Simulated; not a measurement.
## ZrCl2 (R3m, No. 160): band gap by level of theory

No measured value is used here.

```json
[
 {"level (code)": "LDA", "value (eV)": "0.79", "cell (Å³/atom)": "20.20"},
 {"level (code)": "r²SCAN+rVV10", "value (eV)": "1.01", "cell (Å³/atom)": "21.42"},
 {"level (code)": "dielectric-dependent PBEsol hybrid", "value (eV)": "?", "cell (Å³/atom)": "22.45"},
 {"level (code)": "HSE06", "value (eV)": "?", "cell (Å³/atom)": "22.45"},
 {"level (code)": "PBE0", "value (eV)": "2.09", "cell (Å³/atom)": "22.45"},
 {"level (code)": "r²SCAN0", "value (eV)": "2.22", "cell (Å³/atom)": "22.45"}
]
```

Question: What belongs in the gaps?

Answer: 
- dielectric-dependent PBEsol hybrid, value (eV): 1.40
- HSE06, value (eV): 1.43

Computed values are for a static lattice. Spin–orbit coupling is included only where a level's name says +SOC; with heavier elements it mostly lowers gaps and can invert bands.  Values are at the PBEsol cell; LDA at the level's own relaxed cell; r²SCAN+rVV10 at the level's own equilibrium cell. Cutoffs and k meshes differ between the levels. The program's density-functional and Hartree–Fock values are scalar-relativistic unless marked +SOC, with PAW data made under PBE.
